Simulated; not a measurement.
Cell and atoms of liquid or glassy (it is in mid-quench) C₆₀H₁₆: The frame is taken from the quench, at a set temperature of 2537 K (mean kinetic temperature of the ramp that ends there 2808 K), run with the CHGNet potential and a short-range wall. The volume is set by the preparation, not predicted. It is a model cell: composition and starting density were chosen by hand, and all elements were melted together. Levels lie close to the Fermi energy in this frame, and no moments were tried. The stretch lasted under a few ps.

```xyz
76
Lattice="8.4294 0.0000 0.0000 0.0000 8.4294 0.0000 0.0000 0.0000 8.4294" Properties=species:S:1:pos:R:3 pbc="T T T"
C      7.6151     1.0076     2.2720
C      7.2911     6.2284     1.3580
C      0.4225     0.2614     1.8203
C      2.5320     3.2194     7.8731
C      7.7207     7.4102     0.5863
C      6.3180     0.5653     2.8890
C      2.4367     5.5364     3.1067
C      6.2349     0.0463     4.1378
C      5.2122     4.0680     4.9821
C      1.0129     3.9508     4.1669
C      7.1051     0.8347     7.0640
C      0.6628     6.1021     7.2767
C      6.6773     1.9951     7.6099
C      2.8586     7.7832     6.2419
C      7.2746     2.7638     0.4470
C      0.5593     1.6671     5.1847
C      8.0333     0.9820     5.8459
C      4.9465     5.0454     4.0312
C      3.2186     1.9713     1.4716
C      0.4243     7.6639     5.3902
C      0.2290     4.3898     2.0750
C      1.7822     1.7242     5.9828
C      2.5822     0.5519     6.6781
C      6.2865     4.3113     7.5863
C      1.3654     4.2453     5.7599
C      7.3361     7.8363     7.7410
C      7.2808     4.0909     0.3243
C      1.0619     4.9331     3.0321
C      1.6665     0.0801     1.5544
C      6.1272     6.0210     1.9026
C      8.4121     7.1775     6.9531
C      2.6870     7.0083     3.2237
C      5.8663     5.5758     7.8178
C      4.3970     4.5381     1.5125
C      0.9147     5.4195     0.2156
C      2.3740     7.9819     4.0499
C      2.9437     1.9572     0.1392
C      7.4876     2.1627     1.9506
C      5.9251     3.0695     6.9332
C      3.9431     7.5618     1.1951
C      4.8533     7.6402     7.2096
C      3.2931     3.0777     2.2482
C      7.5699     8.3947     4.9465
C      5.3958     5.0204     2.3922
C      2.6142     7.5632     1.9182
C      3.9873     8.0329     8.3267
C      8.0957     5.2217     0.8427
C      1.8005     5.5418     6.2759
C      3.5377     0.9088     7.7274
C      1.7940     7.4916     5.1922
C      4.2443     7.7913     5.9041
C      1.9224     3.1087     6.4838
C      1.9055     4.0294     0.3226
C      6.0331     6.9032     7.5363
C      7.9341     3.2179     2.7880
C      5.7327     3.0091     5.7197
C      0.0616     3.0114     4.1157
C      4.9634     8.1896     4.7137
C      2.8525     6.3169     6.6137
C      2.9934     4.3870     1.5754
H      4.4905     3.8915     0.4732
H      3.8408     5.7245     6.5242
H      3.0678     2.6970     3.2333
H      5.3269     6.0848     4.0360
H      3.7068     1.1412     1.7081
H      2.6034     6.6834     7.5935
H      4.1067     8.2877     3.9268
H      6.0530     1.9773     5.3304
H      2.4305     5.3223     1.7352
H      5.7574     0.0114     2.1872
H      0.3932     7.0696     0.4606
H      1.7587     0.5531     3.7709
H      7.5204     3.4229     4.9235
H      4.3184     6.6291     1.4367
H      3.9034     4.8801     4.2885
H      6.2041     6.9354     2.6101
```

Calculation: PBE, scalar-relativistic without spin-orbit coupling (plane waves to 420 eV, PAW). Sampling: one k-point at (1/4, 1/4, 1/4); Fermi-Dirac width 0.1 eV; no spin polarisation. One k-point is coarse where levels lie close to the Fermi energy, as here: forces can move by some tenths of an eV/Å on a denser mesh.

**Question.** What static pressure (without the ions' kinetic part) does the frame have on this sampling and cutoff?

**Answer.** 11.33 GPa

**Question.** What forces act on the atoms?

**Answer.** 
```csv
atom,Fx,Fy,Fz
C1,2.72,-14.27,2.92
C2,1.01,3.83,-3.76
C3,-3.50,0.59,-0.12
C4,-2.55,-2.61,-1.56
C5,3.93,-0.19,5.71
C6,2.71,-0.82,-0.99
C7,-2.21,0.74,0.24
C8,1.81,-1.08,4.15
C9,2.84,-1.41,0.46
C10,2.50,5.95,4.93
C11,3.66,-1.73,-0.29
C12,3.38,-3.58,0.11
C13,-0.83,4.46,3.52
C14,-2.35,-5.97,-6.79
C15,-0.54,-4.46,2.10
C16,1.97,3.07,-1.68
C17,-5.26,-3.15,1.25
C18,1.92,-0.51,-0.98
C19,-0.34,2.07,-1.97
C20,-3.94,-0.69,4.02
C21,-2.39,-0.75,2.52
C22,1.00,0.23,1.54
C23,-1.11,10.21,2.33
C24,1.23,0.80,2.96
C25,3.53,-1.51,-2.68
C26,-1.31,0.13,-4.11
C27,-1.82,0.07,-3.63
C28,1.91,-2.18,4.62
C29,-1.00,-0.92,1.48
C30,0.88,2.61,4.45
C31,0.15,1.04,-4.38
C32,-1.75,-2.23,-4.28
C33,-0.14,2.21,-3.74
C34,2.18,-3.78,-2.84
C35,2.39,-0.96,-4.88
C36,-3.86,0.81,-0.56
C37,3.13,1.36,-3.70
C38,-0.54,15.55,-6.39
C39,4.95,0.29,11.98
C40,-4.04,0.26,-0.10
C41,-0.63,-0.26,1.45
C42,-1.31,0.92,0.86
C43,0.53,-0.42,-1.94
C44,-4.04,-3.27,0.63
C45,3.72,2.90,-4.35
C46,2.26,2.35,-2.13
C47,1.14,-7.78,3.67
C48,-6.75,0.27,-0.24
C49,-5.22,-0.48,2.81
C50,-1.71,1.04,0.39
C51,6.46,1.71,-1.33
C52,0.29,-0.73,0.01
C53,-0.12,6.98,2.18
C54,-0.16,-0.57,-0.69
C55,0.45,-0.02,-2.88
C56,-3.45,0.31,-13.22
C57,-3.72,-2.58,2.80
C58,-3.14,-0.39,-0.19
C59,4.13,-2.81,3.13
C60,-1.76,-2.63,1.03
H61,1.18,1.75,1.79
H62,-0.86,1.21,0.36
H63,0.87,1.46,1.37
H64,-0.43,-0.16,1.66
H65,1.75,-3.25,2.10
H66,0.72,-1.17,2.23
H67,2.19,0.52,1.13
H68,-0.92,0.92,-0.49
H69,-0.98,2.36,0.29
H70,-1.87,0.61,-1.52
H71,-1.07,1.12,0.84
H72,2.00,-1.44,-0.04
H73,1.75,-1.02,-1.83
H74,1.48,-1.17,-0.19
H75,-2.00,1.11,-1.30
H76,-1.11,-0.90,-0.27
```
(forces in eV/Å)
